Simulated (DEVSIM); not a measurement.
Structure: Ti/ZrO2/SiO2/p-Si capacitor, at 250 K.

```csv
layer (left to right),material,thickness (nm),Na (cm⁻³)
1,ZrO2,2.40,-
2,SiO2,0.520,-
3,Si,3900,2.2e16
```

Metal gate on the left, work function 4.33 eV. Fixed charge at the semiconductor interface 9.5e10 cm⁻² (in units of +e); no interface traps.

This is a model device: material constants are rounded textbook-type values typed into the input, and sizes, dopings and lifetimes were drawn at random. Values at 300 K; Nc and Nv go as T^1.5, mobilities as T to minus their exponent, the gap by Varshni's rule with the affinity fixed.

| parameter | ZrO2 | SiO2 | Si |
|---|---|---|---|
| gap (eV) | 5.7 | 9 | 1.124 |
| affinity (eV) | 2.6 | 0.9 | 4.05 |
| permittivity | 25 | 3.9 | 11.7 |
| Nc (cm⁻³) | - | - | 2.86e19 |
| Nv (cm⁻³) | - | - | 3.1e19 |
| Varshni α (eV/K) | - | - | 0.000473 |
| Varshni β (K) | - | - | 636 |

Model (solved in DEVSIM): 1D Poisson equation in equilibrium, Boltzmann statistics, complete ionisation; no quantum confinement or tunnelling. Metal contacts follow the ideal Schottky-Mott rule: no Fermi-level pinning, no interface dipoles.

The substrate doping was swept, all else fixed.

| substrate doping (cm^-3) | minimum of the low-frequency capacitance (μF/cm²) | flat-band voltage (V) | threshold voltage (band bending 2φF) (V) |
|---|---|---|---|
| 1.1e15 | 0.0126 | -0.65 | 0.07 |
| 2.2e15 | 0.0173 | -0.66 | 0.08 |
| 4.4e15 | 0.0238 | -0.68 | 0.10 |
| 1.1e16 | ___ | -0.69 | ___ |
| 2.2e16 | 0.0515 | -0.71 | 0.15 |
| 4.4e16 | 0.0700 | -0.72 | 0.17 |

Problem. Fill in the missing entries.

Solution. 
- 1.1e16, minimum of the low-frequency capacitance (μF/cm²): 0.0369
- 1.1e16, threshold voltage (band bending 2φF) (V): 0.13
